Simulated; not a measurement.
C: pressure series

Base system: C in the diamond structure (space group Fd-3m, No. 227).

```xyz
2
Lattice="0.0000 1.7801 1.7801 1.7801 0.0000 1.7801 1.7801 1.7801 0.0000" Properties=species:S:1:pos:R:3 pbc="T T T"
C      0.0000     0.0000     0.0000
C      0.8901     0.8901     0.8901
```

Cell and atoms are relaxed at each pressure.

The values are results of r2SCAN/PAW, without spin-orbit coupling, not measurements.

```csv
change,band gap,width of the top valence band,electron mass,volume per atom
base,4.36 eV,8.75 eV,"1.8 mₑ along k, 0.28 mₑ across (off the special points)",5.64 Å³
pressure −2 GPa,4.35 eV,8.71 eV,"1.6 mₑ along k, 0.27 mₑ across (off the special points)",5.67 Å³
pressure −1 GPa,4.36 eV,8.73 eV,"1.4 mₑ along k, 0.27 mₑ across (off the special points)",5.65 Å³
pressure 1.8 GPa,4.37 eV,8.78 eV,"1.6 mₑ along k, 0.27 mₑ across (off the special points)",5.62 Å³
pressure 4.2 GPa,4.38 eV,8.83 eV,"1.6 mₑ along k, 0.27 mₑ across (off the special points)",5.59 Å³
pressure 9 GPa,4.41 eV,8.92 eV,"1.4 mₑ along k, 0.27 mₑ across (off the special points)",5.53 Å³
pressure 18 GPa,4.45 eV,9.08 eV,"1.6 mₑ along k, 0.27 mₑ across (off the special points)",5.43 Å³
pressure 30 GPa,4.51 eV,9.29 eV,"1.7 mₑ along k, 0.27 mₑ across (off the special points)",5.31 Å³
pressure 45 GPa,4.57 eV,9.54 eV,"1.6 mₑ along k, 0.27 mₑ across (off the special points)",5.18 Å³
pressure 60 GPa,4.63 eV,9.76 eV,"2.1 mₑ along k, 0.28 mₑ across (off the special points)",5.06 Å³
```

Load acts through the strain it causes; cell and atoms are relaxed under it. Effective masses come from finite differences of ±0.01 Å⁻¹. The mass along k scatters between 1.4 and 2.1 mₑ without a trend: this is numerical noise, not an effect of pressure. Along k means along the line from Γ to the band edge. Stability against distortions was not tested. Competing high-pressure phases were not computed.
